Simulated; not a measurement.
Start from K₂S in the anti-fluorite structure (space group Fm-3m, No. 225; a = 7.336 Å). Axes: x, y, z lie along the cube axes.

Level of theory: PBEsol (PAW, scalar-relativistic without spin-orbit coupling).

Before the change:

| Quantity | Result |
|---|---|
| Valley order | Γ 2.35 eV; X along ⟨100⟩ 3.42 eV |
| Smallest direct gap | 2.58 eV |

Now apply this change: compressive biaxial strain of 0.50 % in the plane normal to [001], as in epitaxy on a mismatched substrate; the out-of-plane cell vector and the atoms relax.

Q: Estimate the effect on the valley order, out-of-plane strain and smallest direct gap.

A: The valley order (the lowest conduction-band minima on the path, energy above the VBM, named in the base's zone) changes from Γ 2.35 eV; X along ⟨100⟩ 3.42 eV to Γ 2.36 eV; X along [001] 3.40 eV; X along [100] 3.42 eV; the out-of-plane strain is +0.35 %; the smallest direct gap goes up by 0.019 eV (2.58 eV → 2.59 eV).

No phonon test of stability was made.
